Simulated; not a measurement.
Take TiO2 in the rutile structure (space group P4_2/mnm, No. 136; a = 4.643 Å, c = 2.964 Å) as the base. Axes: x, y, z lie along a, b, c of the conventional cell.

Computed with an electronic-structure code, PBE, PAW, cutoff 420 eV, no SOC.

One thing is altered: an isotropic linear strain of +2.40 %; the atoms relax in the strained cell within the P4_2/mnm symmetry, so polar shifts of Ti against O are left out.

Predict the stress tensor and what it implies for the stiffness.

Stress of the strained cell less that of the base (GPa, compression positive):
```
 -11.16    0.00    0.00
   0.00  -11.16    0.00
   0.00    0.00  -16.04
```

Then B = −ΔP/(ΔV/V₀) with ΔV/V₀ = 0.0737 gives secant stiffness values (nonlinear terms included at this strain): B (at held cell shape, above the free-shape value) ≈ 173 GPa.

As a check, the harmonic strain energy −½ V₀ Δσ:ε is 31 meV/atom; the computed energy rise is 34 meV/atom.

No phonon test of stability was made. Rutile TiO2 has a soft polar mode that stretching softens further in PBE, so a cell free to break symmetry may distort and show a different stress. The final runs are not spin-polarised.
